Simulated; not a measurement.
Start from BaZrO3 in the cubic perovskite structure (space group Pm-3m, No. 221).

```
BaZrO3
1.0
    4.20498     0.00000     0.00000
    0.00000     4.20498     0.00000
    0.00000     0.00000     4.20498
Ba Zr O
1 1 3
Direct
  0.00000   0.00000   0.00000
  0.50000   0.50000   0.50000
  0.00000   0.50000   0.50000
  0.50000   0.50000   0.00000
  0.50000   0.00000   0.50000
```

Cartesian axes are those of the cell as printed.

Method: r2SCAN (PAW, scalar-relativistic without spin-orbit coupling).

Strains are applied to the cell and any free atomic positions relax; under biaxial strain the out-of-plane vector relaxes too; under stress the whole cell relaxes.

One change was made to it. Results:

The band gap falls by 0.04 eV to 3.69 eV; the volume per atom grows by 0.10 Å³ (14.87 Å³ → 14.97 Å³).

### Question
What was done to the base?
(A) isotropic strain +3.52 %
(B) uniaxial strain ε_zz = −2.08 %
(C) biaxial strain +0.44 %, plane normal [001], relaxed out of plane
(D) isotropic strain −4.30 %
(E) uniaxial stress, 2 GPa compression along x

### Answer
C, biaxial strain +0.44 %, plane normal [001], relaxed out of plane. For comparison, the volume per atom in the other runs: isotropic strain +3.52 % gives 16.50 Å³; uniaxial strain ε_zz = −2.08 % gives 14.56 Å³; uniaxial stress, 2 GPa compression along x gives 14.81 Å³; isotropic strain −4.30 % gives 13.03 Å³.

Beyond what the load breaks, stability against distortions was not tested.
